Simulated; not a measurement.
Worked example: self-consistent single point of Fe2Si (I4mm, 3 atoms in the cell) in the unnamed code.

Method: PBEsol, default PAW files made with PBE (plane waves; the unnamed code).

```xyz
3
Lattice="-1.3434 1.3434 4.4392 1.3434 -1.3434 4.4392 1.3434 1.3434 -4.4392" Properties=species:S:1:pos:R:3 pbc="T T T"
Fe     0.0000     0.0000     3.0654
Fe     0.0000     0.0000     5.8630
Si     0.0000     0.0000     0.0000
```
Moments meant for the start (each program seeds them in its own way; μB, in the order of the atoms Fe Fe Si): 4.0 4.0 0.0.

Reference input (self-consistent single point, DFT, PBEsol, plane waves, default PAW files made with PBE): basis.ecutwfc = 420 eV; kpoints.mp_grid.grid = 8 8 8; hamiltonian.xc = pbesol; hamiltonian.pseudopotentials = {kind: paw} (the program's default PAW files); magnetization.spin_polarized = true; scf.occupations.method = gaussian; scf.occupations.width = 0.1 eV. This run's input differs from it in these lines:

Unnamed-code input:
```diff
@@ -12,2 +12,3 @@
   ecutwfc: 420.0
+  ecutrho_ratio: 2
 kpoints:
```

Output, abridged:

```
SCF iter   1: F=—  HF=-9522.311822 eV  |F-HF|=—  |Δ(HF+E_count)|=         —  Δρ=3.13e-1 (↑3.13e-1 ↓1.77e-1)  dr2=5.06e0  dr2_m=1.73e1  M=2.402 μB ∫|m|=2.669 μB  β_m=0.30  ethr=3.10e-3  ⟨swp⟩=5.2  Hψ=12746  notcnv=0
Mixer restart at iter 1: flushing history
all-band conjugate gradients solve this SCF's bands
preconditioner: auto → Kerker (q_TF=auto, 2.782 Å⁻¹)
spin=Collinear: Kerker preconditioning applied to the charge; magnetization (m = ρ↑ − ρ↓) channel mixes plain (no charge-response kernel on spin).
   [... lines left out ...]
SCF iter  14: F=—  HF=-9520.251990 eV  |F-HF|=—  |Δ(HF+E_count)|=  2.55e-10  Δρ=3.76e-6 (↑3.76e-6 ↓1.00e-6)  dr2=3.72e-9  dr2_m=1.26e-9  M=2.350 μB ∫|m|=2.635 μB  β_m=0.91  ethr=4.02e-11  ⟨swp⟩=2.4  Hψ=4737  notcnv=0  defer=283
SCF iter  15: F=-9520.251990 eV  HF=-9520.251990 eV  |F-HF|=4.49e-8  |Δ(HF+E_count)|=   1.60e-9  Δρ=7.34e-6 (↑3.88e-6 ↓7.34e-6)  dr2=4.74e-8  dr2_m=9.87e-10  M=2.350 μB ∫|m|=2.635 μB  ethr=1.03e-11  ⟨swp⟩=6.4  Hψ=12554  notcnv=0
SCF 1 converged in 15 iterations: F = -9520.251990 eV  dr2 = 4.74e-8
Magnetization: 2.3497 μB (19.1748 up, 16.8252 down)
Absolute magnetization: 2.6348 μB (∫|ρ↑−ρ↓|, with the PAW one-centre terms)
Spin contamination: 0.0343 ħ² per cell (⟨S²⟩ above its minimum at these occupations)
Per-site moments (μB) at R_I (Å): [(1.1484490643589689, 0.9671419337063752), (1.3023309195444976, 0.9793707523831667), (-0.052597289020241966, 0.9671419337063752)]
Free energy (F): -9520.251990 eV
Internal energy: -9520.242158 eV  (E = F + TS)
E sigma→0 (E₀):  -9520.247074 eV
Entropy (-TS):   -0.009832 eV (-3.277 meV/atom)
Fermi energy:    18.137368 eV
--- Forces (eV/Å), atoms counted from 1 ---
  atom   1  Fe     0.00000000     0.00000000    -0.64853698
  atom   2  Fe    -0.00000000     0.00000000     0.47383347
   [... lines left out ...]
       -0.000000       0.000000      -5.948425
  P = ⅓ Tr σ = -5.6732 GPa (-56.732 kbar)
  The stress holds the Pulay correction, which leaves out the density cutoff's part. Without it, at fixed plane waves, as pw.x and ABINIT print it …
settings of this run that can trade accuracy for cost: basis.ecutrho_ratio < 4. Do not mix this run's numbers with those of runs without the same settings …
```

The run converged in 15 iterations. Against the reference run the free energy hardly moves (within 1 meV/atom), the pressure goes from -5.82 to -5.67 GPa, the largest force moves little (0.654 to 0.649 eV/Å) and the size of the net moment stays at 0.78 μB/atom. The full log also holds: “WARN basis.ecutrho_ratio = 2 (ecutrho = 840 eV) is below the records' recommended cutoff”.

The starting cell comes from a database of computed structures (which also holds hypothetical and non-ambient phases and stackings), without a prior relaxation at this level. Its lattice was rescaled by up to half a per cent. One atom was moved a little off its site on purpose. The magnetic order is the one reached from the typed start; others were not searched systematically. The unnamed code's pressure includes its estimate of the finite-basis (Pulay) stress. The density cutoff (840 eV) lies below the one recommended for these files; the plane-wave cutoff is the same as in the reference run.
